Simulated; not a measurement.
The parent structure is AlP in the zinc blende structure (space group F-43m, No. 216; a = 5.508 Å). Axes: x, y, z lie along the cube axes.

Modification: the cell is compressed by 1.97 % along z with no lateral relaxation; the atoms relax in the strained cell.

Levels (PAW): PBE (420 eV, no spin-orbit coupling); PBE+SOC (420 eV, noncollinear with spin-orbit coupling).

The geometry is relaxed with PBE.

| Item | Result |
|---|---|
| PBE valence-band top at Γ | 0.00, -0.09, -0.09 eV |
| PBE hole mass | 0.20 mₑ along z, 0.54 mₑ across (at Γ) |
| PBE lowest conduction level above the VBM at special points | M 1.47 eV; X 1.57 eV; S₀ 2.24 eV; S 2.24 eV |

Q: What does PBE+SOC give at this geometry for the valence-band top at Γ, hole mass and lowest conduction level above the VBM at special points?

A: The valence-band top at Γ (three highest Kramers pairs, from the VBM) goes from 0.00, -0.09, -0.09 eV to 0.00, -0.08, -0.12 eV; the hole mass becomes 0.21 mₑ along z, 0.52 mₑ across (at Γ) (PBE: 0.20 mₑ along z, 0.54 mₑ across (at Γ)); the lowest conduction level above the VBM at special points changes from M 1.47 eV; X 1.57 eV; S₀ 2.24 eV; S 2.24 eV to M 1.46 eV; X 1.56 eV; S₀ 2.24 eV; S 2.24 eV.

Single points use the geometry relaxed with PBE. Differences between runs with and without spin-orbit coupling are approximate. The levels and masses belong to the bands next to the band gap. Effective masses come from finite differences of ±0.01 Å⁻¹. Whether these cells are dynamically stable was not tested. Labels are those of the standard path for the cell's own space group.
